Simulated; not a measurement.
## Computed paths: interstitial H in rutile GeO2, charge state +1

System: interstitial H in rutile GeO2 (charge state +1). Method: PBE, PAW (plane waves to 420 eV).

72-site cell at the relaxed PBE lattice, one k-point at (0.250, 0.250, 0.250), smearing 0.01 eV, spin-restricted, no finite-size correction. Energies are static. The charge state is imposed; whether it is stable for some Fermi level was not computed. Sites that were not tried may lie lower.

Barriers: single points on a 2×2×2 k-point mesh shifted by half a step at the bands' geometries.

```json
[
 {"Route": "H moves alone to another site (a rearrangement that moves the defect's centre by under 1 Å)", "Start site over the lowest site run (eV)": "0.00", "Hop (Å)": "0.92", "Forward barrier (eV)": "0.34", "Backward barrier (eV)": "0.34", "Neighbours at the start": "O at 1.00, O at 1.97, 2 O at 2.17 Å", "Neighbours at the saddle": "2 O at 1.28 Å", "Saddle order": "not checked, on a symmetry element", "Forward, on the band's own sampling (eV)": "0.34"},
 {"Route": "H moves alone to another site", "Start site over the lowest site run (eV)": "0.00", "Hop (Å)": "1.59", "Forward barrier (eV)": "0.63", "Backward barrier (eV)": "0.63", "Neighbours at the start": "O at 1.00, O at 1.97, 2 O at 2.17 Å", "Neighbours at the saddle": "Ge at 2.04; O at 1.23, O at 1.29 Å", "Saddle order": "not checked", "Forward, on the band's own sampling (eV)": "0.63"}
]
```

Paths come from CI-NEB runs. Of the routes that converged and passed our checks, the lowest saddle point lies 0.34 eV above the lowest of the sites run (H moves alone to another site (a rearrangement that moves the defect's centre by under 1 Å)); other sites, such as split forms, and other routes may lie lower. A band can be held on a symmetry element, so unchecked saddle points there may be too high.

The whole set of runs took around 0.7 core-hours (rough).
